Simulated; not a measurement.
A periodic model of molten Si$_{24}$O$_{51}$In$_{2}$: The frame is taken from the liquid, at a set temperature of 3500 K (mean kinetic temperature of the stretch 3351 K), run with the CHGNet potential and a short-range wall. O atoms were pushed apart under 1.9 Å during the dynamics, to hinder bonds among them. The volume is set by the preparation, not predicted. It is a model cell: composition and starting density were chosen by hand, and all elements were melted together. Levels lie close to the Fermi energy in this frame, and no moments were tried. The stretch lasted under a few ps.

```
In2O51Si24
1.0
   10.49814     0.00000     0.00000
    0.00000    10.49814     0.00000
    0.00000     0.00000    10.49814
Si O In
24 51 2
Direct
  0.10492   0.90501   0.52114
  0.07365   0.37341   0.04838
  0.05785   0.84424   0.78969
  0.71375   0.51575   0.21954
  0.84854   0.17786   0.71896
  0.41555   0.15285   0.41439
  0.07504   0.20698   0.56735
  0.53995   0.26679   0.19920
  0.42693   0.04685   0.68743
  0.61367   0.77667   0.11493
  0.24679   0.67252   0.59558
  0.72967   0.08184   0.14576
  0.23007   0.03341   0.18617
  0.78410   0.59844   0.93110
  0.29738   0.25655   0.09240
  0.94099   0.12293   0.96397
  0.82927   0.89795   0.59549
  0.29439   0.75153   0.16005
  0.08153   0.66921   0.97234
  0.72871   0.63693   0.50140
  0.72410   0.42957   0.67220
  0.49815   0.63013   0.32230
  0.09245   0.23525   0.27319
  0.41975   0.43812   0.52921
  0.20162   0.88322   0.19290
  0.13029   0.94348   0.67134
  0.38729   0.10008   0.55596
  0.21915   0.25018   0.63429
  0.58468   0.65520   0.19720
  0.96312   0.85453   0.52198
  0.85806   0.06504   0.59209
  0.80400   0.09637   0.28066
  0.75404   0.27960   0.67619
  0.96119   0.27244   0.02326
  0.71402   0.51410   0.80011
  0.43561   0.77921   0.06905
  0.17908   0.67143   0.09465
  0.82209   0.14697   0.86171
  0.37557   0.72570   0.32130
  0.58898   0.62820   0.45847
  0.38835   0.08389   0.83482
  0.53916   0.14879   0.29731
  0.06006   0.29106   0.42171
  0.80028   0.59791   0.32174
  0.03483   0.36283   0.20150
  0.07979   0.50408   0.95043
  0.40551   0.28791   0.47323
  0.76607   0.50953   0.06071
  0.90135   0.85949   0.75063
  0.23094   0.29069   0.21951
  0.03652   0.08930   0.86743
  0.33027   0.70740   0.72243
  0.11915   0.72245   0.71692
  0.59680   0.06927   0.66031
  0.72338   0.74662   0.99940
  0.10889   0.82422   0.93181
  0.83311   0.49050   0.53946
  0.24588   0.51397   0.55162
  0.08773   0.10116   0.20919
  0.41240   0.51333   0.37593
  0.19983   0.78083   0.48989
  0.54672   0.39821   0.60414
  0.32574   0.10234   0.27053
  0.88888   0.01442   0.06807
  0.40513   0.89778   0.72429
  0.28927   0.10545   0.03412
  0.43041   0.33286   0.13732
  0.62224   0.17318   0.08245
  0.62065   0.40561   0.24367
  0.62722   0.92099   0.16554
  0.07486   0.05900   0.48791
  0.72539   0.76996   0.58117
  0.16889   0.28870   0.99651
  0.97674   0.25457   0.66853
  0.91573   0.67610   0.89704
  0.19872   0.14111   0.80652
  0.80602   0.27219   0.38348
```

Calculation: PBE, scalar-relativistic without spin-orbit coupling (plane waves to 420 eV, PAW). Sampling: the zone centre alone; Fermi-Dirac width 0.1 eV; no spin polarisation. One k-point is coarse where levels lie close to the Fermi energy, as here: forces can move by some tenths of an eV/Å on a denser mesh.

What static pressure (without the ions' kinetic part) does the frame have on this sampling and cutoff?

-0.48 GPa

List the forces that the calculation returns.


| atom | Fx | Fy | Fz |
|---|---|---|---|
| Si1 | 0.08 | 1.16 | 2.54 |
| Si2 | -8.81 | 6.24 | 2.44 |
| Si3 | -1.56 | 0.61 | -6.08 |
| Si4 | 4.56 | 3.29 | -2.63 |
| Si5 | 1.26 | -4.22 | -2.53 |
| Si6 | -0.07 | -1.08 | -1.98 |
| Si7 | 4.98 | -0.40 | -3.95 |
| Si8 | 6.71 | -2.60 | -0.08 |
| Si9 | 7.10 | -2.72 | 2.58 |
| Si10 | -1.53 | 5.69 | -5.96 |
| Si11 | -1.86 | 0.07 | 3.50 |
| Si12 | 2.54 | -5.31 | 0.86 |
| Si13 | -2.04 | -1.04 | -3.96 |
| Si14 | -0.68 | 2.61 | 0.80 |
| Si15 | -0.27 | -1.87 | -1.94 |
| Si16 | -6.14 | 2.42 | 5.32 |
| Si17 | 4.02 | 0.53 | 3.99 |
| Si18 | 3.73 | 2.92 | 0.79 |
| Si19 | -1.87 | -1.21 | -2.19 |
| Si20 | 5.51 | -1.81 | -1.61 |
| Si21 | -0.98 | -0.69 | -2.81 |
| Si22 | -3.92 | -0.30 | 5.01 |
| Si23 | 0.21 | 5.29 | 2.08 |
| Si24 | -3.29 | -0.17 | -3.89 |
| O25 | 1.74 | -0.75 | -0.23 |
| O26 | 0.40 | 0.79 | 3.57 |
| O27 | -1.80 | -2.05 | -4.41 |
| O28 | -3.04 | -1.41 | 0.30 |
| O29 | 1.69 | -4.73 | 2.08 |
| O30 | -3.08 | -1.66 | -2.13 |
| O31 | -2.08 | -1.20 | 1.72 |
| O32 | -1.15 | 0.68 | -0.79 |
| O33 | -3.83 | 4.46 | -0.91 |
| O34 | -3.35 | -2.44 | -2.39 |
| O35 | 1.10 | 1.30 | 1.79 |
| O36 | -1.24 | -0.79 | 1.73 |
| O37 | 0.55 | -1.11 | 0.72 |
| O38 | -1.03 | -0.18 | 1.09 |
| O39 | -0.91 | 1.31 | -3.81 |
| O40 | -2.77 | 0.46 | -2.17 |
| O41 | -1.08 | 2.15 | -1.60 |
| O42 | -0.96 | 1.11 | 3.42 |
| O43 | 0.09 | -2.12 | 0.54 |
| O44 | -1.69 | -0.35 | 0.21 |
| O45 | -1.42 | 2.17 | 0.18 |
| O46 | -0.08 | 0.87 | 2.05 |
| O47 | -0.66 | 4.24 | -1.53 |
| O48 | -0.47 | -0.31 | 1.83 |
| O49 | -0.44 | 1.07 | -0.79 |
| O50 | 0.18 | 0.82 | 2.93 |
| O51 | 4.44 | -3.36 | -3.23 |
| O52 | 1.85 | -0.92 | -1.84 |
| O53 | -0.85 | -3.20 | -0.73 |
| O54 | -2.39 | -0.86 | 0.74 |
| O55 | -2.36 | -2.01 | 0.60 |
| O56 | -0.28 | -0.84 | 1.50 |
| O57 | -5.21 | 2.31 | 3.03 |
| O58 | 3.07 | 1.05 | 0.77 |
| O59 | -0.10 | -2.44 | -0.39 |
| O60 | 1.14 | -2.23 | 0.94 |
| O61 | -0.21 | 0.92 | -0.81 |
| O62 | 2.99 | 2.24 | 1.94 |
| O63 | 3.43 | 0.02 | 6.21 |
| O64 | -2.64 | 2.45 | -0.70 |
| O65 | 0.19 | -0.65 | -0.37 |
| O66 | -0.34 | -0.51 | 4.14 |
| O67 | -4.28 | 1.51 | -4.29 |
| O68 | 0.05 | 2.01 | 1.21 |
| O69 | -1.76 | -3.02 | 0.31 |
| O70 | 1.69 | 0.76 | -0.08 |
| O71 | 1.74 | 1.15 | -1.00 |
| O72 | 1.72 | 1.53 | -0.54 |
| O73 | 10.98 | -3.97 | -4.15 |
| O74 | -0.72 | 0.08 | 1.52 |
| O75 | 1.94 | -2.04 | 1.89 |
| In76 | 3.22 | 0.52 | -0.93 |
| In77 | 0.33 | -0.25 | 0.57 |
(forces in eV/Å)
